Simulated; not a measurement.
System: interstitial F in fcc Pt (neutral cell). The step: several atoms move together, F the farthest; the atom moves 1.95 Å along (0.00, 0.00, -0.49) of the unit cell; the moving atom starts with neighbours 4 Pt at 2.08 Å and ends with 4 Pt at 2.08 Å. DFT values are from the program (plane-wave PAW, 420 eV unless said) in a cell of 32 host sites, spin-restricted, static, with no finite-size correction. Sites that were not tried may lie lower. For the PBE band: the saddle point's order was not checked, and it lies on a symmetry element of the cell, where a band can be held.

| Level | Forward barrier (eV) | Cost of the band or of the saddle's single point |
|---|---|---|
| PBE, a 2×2×2 k-point mesh shifted by half a step, band relaxed | 0.75 | very roughly 100 core-minutes |
| PBE, a 4×4×4 k-point mesh shifted by half a step, same geometries | 0.66 | about 15 core-minutes (a rough figure) |
| r2SCAN at 500 eV, a 2×2×2 k-point mesh shifted by half a step, same geometries | [?] | very roughly 5 core-minutes |

Task: Complete the blanks.

Result: 
- r2SCAN at 500 eV, a 2×2×2 k-point mesh shifted by half a step, same geometries, Forward barrier (eV): 0.90

The program is a first-principles code.
